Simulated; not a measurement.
Junctions of MgO and ZnO (001), rock salt type (ZnO held in this type, which need not be the stable form), 6/6 superlattices on the lattice of ZnO with an added in-plane strain; offsets are ZnO less MgO, HSE06 edges on the PBE line-up. Strains without a usable line-up are left out.

Values marked by level come from PBE (plane waves to 420 eV, PAW); HSE06 (plane waves to 420 eV, PAW). Geometries and values that name no level are of the first. Scalar-relativistic, without spin–orbit coupling; PBE gaps are too small against experiment. HSE06 ran on meshes of its own (7×7×5, 6×6×5); its edges and gaps are taken over the mesh and over extra points off it, mostly where PBE has its edges.

```
lattice  added strain (%)  valence offset (eV)
-------  ----------------  -------------------
ZnO                    -3                 0.75
ZnO                    -2                 0.74
ZnO                    -1                 0.71
ZnO                     0                 0.68
ZnO                     2                 0.87
ZnO                     3                 0.94
```

**Question.** Does y = a + b x describe these rows, with x the second column and y the third?

**Answer.** Poorly. Fitted to all rows but the one at x = 2, it gives a = 0.783 and b = 0.0317 and misses them by 0.064 (root mean square), 25 % of their range.
